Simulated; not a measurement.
**Report: zincblende CdTe (F-43m), hydrostatic pressure**

Cell and atoms are relaxed with PBEsol to each stress (compression positive); bands and masses by PBE with spin-orbit coupling, rigid bands (plane waves, PAW).

Space group F-43m (No. 216); a = 6.489 Å, b = 6.489 Å, c = 6.489 Å, α = 90.00°, β = 90.00°, γ = 90.00°

```
atom  site  symmetry       x       y       z
----  ----  --------  ------  ------  ------
Cd      4a      -43m  0.0000  0.0000  0.0000
Te      4d      -43m  0.7500  0.7500  0.7500
```
(The calculation used a cell of 2 atoms; values per cell refer to that cell.)

| stress (GPa) | ln(V/V₀) (%) | gap (eV) | mean mₑ* |
|---|---|---|---|
| -1.50 | 4.00 | 0.377 | - |
| -1.00 | 2.57 | 0.417 | 0.059 |
| -0.50 | 1.26 | 0.456 | 0.062 |
| 0 | 0 | 0.492 | 0.064 |
| 0.50 | -1.17 | 0.528 | 0.067 |
| 1.00 | -2.29 | 0.562 | 0.069 |
| 2.00 | -4.35 | 0.623 | 0.073 |
| 3.00 | -6.25 | 0.680 | 0.077 |

 Masses are conductivity masses at 300 K in electron masses, harmonic means over x, y and z.

Question: Estimate the bulk modulus from the two loads next to zero.

Answer: B ≈ −Δp/Δln V = 1.00 GPa/2.43 % = 41 GPa (PBEsol), a mean over this interval.

Question: How fast does the gap move on either side of zero load?

Answer: Under tension, (0.417 − 0.492) eV over -1.00 GPa = 75 meV/GPa, or about -2.9 eV per unit ln V; under compression, (0.562 − 0.492) eV over 1.00 GPa = 70 meV/GPa, or about -3.1 eV per unit ln V. The two slopes part by 5 meV/GPa; gaps are resolved to about 0.01 eV, which allows 20 meV/GPa, so these rows don't tell them apart.

Masses are those of dilute carriers in rigid bands with one relaxation time, without polarons. Third decimals of gaps are kept for the arithmetic. Every relaxation keeps the zincblende phase (space group F-43m under this load), so a transition, a distortion that breaks the symmetry or fracture can't show.
